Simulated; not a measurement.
Consider interstitial Li in quartz-type GeO2, charge state +1. The step: one Li atom jumps by itself; the atom moves 1.95 Å along (0.07, 0.03, 0.33) of the unit cell; the moving atom starts with neighbours 2 O at 1.97, 2 O at 2.00 Å and ends with 2 O at 1.97, 2 O at 2.00 Å. A PBE band (plane-wave PAW, the Γ point alone, 72 host sites, 17 SCF runs with any check of the saddle's order, static, no finite-size correction) gives a forward barrier of 0.17 eV. The saddle point's order was not checked, and it lies on a symmetry element of the cell, where a band can be held. The host's phase is taken as given; its stability against other phases was not computed. The charge state is imposed; whether it is stable for some Fermi level was not computed. Sites that were not tried may lie lower.

Single points at the band's start and saddle point can refine it. Rough cost of one point, in units of the band's mean SCF on the same machine:

```tsv
Level	Cost of one point
PBE, a 2×2×2 k-point mesh shifted by half a step along c	about 7
r2SCAN at 500 eV, the Γ point alone	about 2
```

Question: Which of these move the barrier by more than 0.1 eV, and how far does each move it?

Answer: Not one does. PBE, a 2×2×2 k-point mesh shifted by half a step along c: 0.00 eV; r2SCAN at 500 eV, the Γ point alone: 0.00 eV. Each functional is compared with PBE at the same k-points.

The program is a code for electronic structure.
